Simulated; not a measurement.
```xyz
24
Lattice="0.0000 5.8554 5.8554 5.8554 0.0000 5.8554 5.8137 5.8137 0.0418" Properties=species:S:1:pos:R:3 pbc="T T T"
Ca     0.0000     0.0000     0.0000
Ba     2.9068     2.9068     0.0209
Ca     2.9277     0.0000     2.9277
Ba     5.8346     2.9068     2.9486
Ca     0.0000     2.9277     2.9277
Ba     2.9068     5.8346     2.9486
Ca     2.9277     2.9277     5.8554
Ba     5.8346     5.8346     5.8763
F      4.2612     4.2612     4.5220
F      7.3789     7.3789     4.3320
F      7.1889     4.2612     7.4497
F     10.3066     7.3789     7.2598
F      4.2612     7.1889     7.4497
F      7.3789    10.3066     7.2598
F      7.1889     7.1889    10.3774
F     10.3066    10.3066    10.1875
F      1.3625     1.3625     1.5652
F      4.4802     4.4802     1.3753
F      4.2902     1.3625     4.4929
F      7.4079     4.4802     4.3030
F      1.3625     4.2902     4.4929
F      4.4802     7.4079     4.3030
F      4.2902     4.2902     7.4207
F      7.4079     7.4079     7.2307
```

Level of theory: r2SCAN (plane waves to 500 eV, PAW). Spin–orbit coupling is left out. Its k-point mesh 4×4×4, Fermi–Dirac width 0.01 eV.

### Question
Give the composition and order of this alloy cell, and its volume and bond lengths.

### Answer
A 24-atom cell of (Ca,Ba)F2 started in the fluorite structure, site fractions Ca 0.500, Ba 0.500, short-range order 0.00 among the nearest mixed sites of the first mixed sublattice (0 is random, a negative value favours unlike neighbours), space group R-3m at the end, an ordered arrangement that its symmetry holds.
| Quantity | Result |
|---|---|
| volume per atom | 16.55 Å³ |
| Ca–F bonds (within 1.22 times the sum of covalent radii) | 2.439 Å on average, from 2.310 to 2.482 (32) |
| Ba–F bonds (within 1.22 times the sum of covalent radii) | 2.622 Å on average, from 2.605 to 2.675 (32) |
